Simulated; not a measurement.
For CsCl-type BaTe (model structure), PBE-D4 (PAW) gives:

lattice parameter a: 4.187 Å
enthalpy of formation: -1.652 eV/atom

### Question
What does HSE06 (plane waves, PAW) give for the same quantities?

### Answer

- lattice constant a: 4.228 Å (goes up by 1.0 %)
- formation enthalpy: -1.880 eV/atom (moves by -0.228 eV/atom)

Changes are worked out from the printed values.

Unless a cell is named, each level is at its own relaxed cell (PBE-D4 36.70, HSE06 37.80 Å³/atom).

The formation enthalpies are static 0 K values against bcc Ba and trigonal Te. In the PBE-D4 runs behind the formation enthalpy, an interatomic distance lies near a switch of the dispersion term, which can move a relaxed cell.

Levels without +SOC leave out spin–orbit coupling, which shifts energies and cells of such heavy elements.

Caveats: exact exchange on metals is sensitive to the k mesh and can open a false gap (HSE06). The program's density-functional and Hartree–Fock values are scalar-relativistic unless marked +SOC, with PAW data made under PBE.

A model structure was made by putting elements into a prototype or built by hand; it is no filed structure, need not be a known phase, and can be a saddle point held by its symmetry.
